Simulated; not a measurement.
Base system: ZrO₂ (space group P4_2/nmc, No. 137).

```
CELL_PARAMETERS angstrom
      3.62104     0.00000     0.00000
      0.00000     3.62104     0.00000
      0.00000     0.00000     5.28279
ATOMIC_POSITIONS crystal
  Zr 0.00000 0.00000 0.00000
  Zr 0.50000 0.50000 0.50000
  O  0.00000 0.50000 0.19278
  O  0.00000 0.50000 0.69278
  O  0.50000 0.00000 0.30722
  O  0.50000 0.00000 0.80722
```

Cartesian axes are those of the cell as printed.

All numbers come from PBE, PAW, 420 eV (without spin-orbit coupling).

It is then changed as follows: the cell is stretched by 4.63 % along y with no lateral relaxation, atoms relaxed at fixed cell.

### Question
Predict the stress tensor and what it implies for the stiffness.

### Answer
Stress of the strained cell less that of the base (GPa, compression positive):
```
  -8.87    0.00    0.00
   0.00  -13.19    0.00
   0.00    0.00   -1.51
```

Then −Δσ_ii/ε with ε = 0.0463 gives secant stiffness values (nonlinear terms included at this strain): C22 ≈ 285 GPa, C12 ≈ 192 GPa and C23 ≈ 33 GPa.

As a check, the harmonic strain energy −½ V₀ Δσ:ε is 22 meV/atom; the computed energy rise is 23 meV/atom.

No phonon test of stability was made. This is not the structure that ZrO2 has at room temperature and ambient pressure.
